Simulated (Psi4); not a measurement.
Psi4 1.11, HF/def2-svp, scf_type pk: Mg(Br)(tBu) (C[C](C)(C)[Mg][Br]), 15 atoms. The geometry is a generated start, not checked to be a minimum at this level.

```yaml
task: energy
method: scf
basis: def2-svp
memory: 7 GB
e_convergence: 1e-08
d_convergence: 1e-07
guess: auto, which took SAD (default)
diis_max_vecs: 10 (default)
scf_initial_accelerator: adiis (default)
basis_functions: 151
```

```xyz
15

Mg    -0.4508     2.0846    -0.2792
Br    -1.0512     4.4007    -0.5793
C     -0.0104     0.0636    -0.0110
C     -1.1916    -0.8017    -0.4367
C      1.2064    -0.3165    -0.8474
C      0.2947    -0.2088     1.4589
H     -0.9528    -1.8625    -0.2983
H     -1.4421    -0.6470    -1.4882
H     -2.0795    -0.5855     0.1587
H      1.0210    -0.1602    -1.9135
H      2.0819     0.2706    -0.5612
H      1.4508    -1.3762    -0.7031
H      1.1451     0.3857     1.8050
H     -0.5659     0.0203     2.0913
H      0.5443    -1.2670     1.6041
```

The reference run uses exact four-centre integrals (scf_type = pk). Single runs; times are not shown.

Settings tried, all else as in the reference:
- scf_type = dfdirj+link
- scf_type = cd, cholesky_tolerance = 0.01
- scf_type = cd, cholesky_tolerance = 1e-05
- scf_type = cd, cholesky_tolerance = 0.0001 (default)
- scf_type = dfdirj+cosx
- scf_type = dfdirj+snlink
- scf_type = cd, cholesky_tolerance = 1e-06
- scf_type = dfdirj+cosx, cosx_radial_points_final = 75, cosx_spherical_points_final = 302
- scf_type = mem_df
- scf_type = cd, cholesky_tolerance = 0.001
- scf_type = dfdirj+cosx, cosx_radial_points_final = 25, cosx_spherical_points_final = 50
- scf_type = dfdirj+cosx, cosx_radial_points_final = 50, cosx_spherical_points_final = 194

### Question
Which settings reproduce the reference to 0.10 meV/atom in energy?

### Answer
Within it: scf_type = dfdirj+cosx, cosx_radial_points_final = 75, cosx_spherical_points_final = 302. At the edge (between 0.75 and 1.33 times the tolerance): scf_type = cd, cholesky_tolerance = 1e-06. Outside: scf_type = mem_df; scf_type = dfdirj+link; scf_type = dfdirj+snlink; scf_type = dfdirj+cosx, cosx_radial_points_final = 50, cosx_spherical_points_final = 194; scf_type = cd, cholesky_tolerance = 1e-05; scf_type = cd, cholesky_tolerance = 0.0001 (default); scf_type = dfdirj+cosx, cosx_radial_points_final = 25, cosx_spherical_points_final = 50; scf_type = dfdirj+cosx; scf_type = cd, cholesky_tolerance = 0.001; scf_type = cd, cholesky_tolerance = 0.01.

| setting | energy against the reference |
|---|---|
| scf_type = dfdirj+cosx, cosx_radial_points_final = 75, cosx_spherical_points_final = 302 | −0.0067 meV/atom |
| scf_type = cd, cholesky_tolerance = 1e-06 | +0.096 meV/atom |
| scf_type = mem_df | +0.21 meV/atom |
| scf_type = dfdirj+link | −0.24 meV/atom |
| scf_type = dfdirj+snlink | −0.24 meV/atom |
| scf_type = dfdirj+cosx, cosx_radial_points_final = 50, cosx_spherical_points_final = 194 | −0.26 meV/atom |
| scf_type = cd, cholesky_tolerance = 1e-05 | +0.26 meV/atom |
| scf_type = cd, cholesky_tolerance = 0.0001 (default) | +1.9 meV/atom |
| scf_type = dfdirj+cosx, cosx_radial_points_final = 25, cosx_spherical_points_final = 50 | +4.9 meV/atom |
| scf_type = dfdirj+cosx | −6.4 meV/atom |
| scf_type = cd, cholesky_tolerance = 0.001 | +15 meV/atom |
| scf_type = cd, cholesky_tolerance = 0.01 | +57 meV/atom |

Total energies are compared; such shifts often cancel in part in energy differences. The DFDIRJ builders fit J, which adds its shift to that of exchange. With LinK exchange, which needs no grid, the fitted J leaves −0.24 meV/atom, so the near-zero shift of COSX with 75 radial and 302 spherical points is a chance cancellation between the J fit and the exchange grid, not a sign of convergence to the reference. Psi4 runs the final COSX grid once, on the density of the start grid. Also tried and not ranked: scf_type = direct (same energy as a listed run). The tolerance is a choice made for this comparison.
